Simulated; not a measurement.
AlAs under load (space group R3m), r2SCAN with spin-orbit coupling, rigid bands. Condition of this run: uniaxial stress along [111] of 1 GPa (compression positive) (the target of the relaxation). Band gap 1.68 eV, N_c = 1.70e19 cm⁻³ and N_v = 1.25e19 cm⁻³ at 300 K, direction-averaged conductivity masses of 0.330 mₑ (electrons) and 0.529 mₑ (holes). Under this load holes conduct much better along [111] than across it. Take k_BT = 0.02585 eV.

Question: What thermal injection velocity √(2k_BT/πm) limits a ballistic channel, taking the averaged masses?

Answer: 9.37e6 cm/s for electrons and 7.40e6 cm/s for holes, a ratio of √(m_h/m_e) = 1.27, for dilute carriers.

Question: A film of it is 8 nm thick. Estimate the confinement energies in an infinite well.

Answer: ħ²π²/(2m t²) = 0.376 eV·nm²/(m/mₑ × t²) gives 17.8 meV for electrons and 11.1 meV for holes, so the gap would widen to about 1.71 eV. Finite barriers and nonparabolic bands lower this, and with several valleys or bands the heaviest mass along the normal sets the lowest level, not this average.

Question: Find the intrinsic carrier density and the intrinsic Fermi level.

Answer: n_i = √(N_c N_v) exp(−E_g/2k_BT) = 1.46e19 × exp(−32.49) = 1.1e5 cm⁻³. The level lies (k_BT/2) ln(N_v/N_c) = -4 meV from mid-gap (positive towards the conduction band). Each 0.1 eV added to the gap lowers n_i by a factor of 6.9.

Rigid bands with the computed gap; masses take one relaxation time for all states.
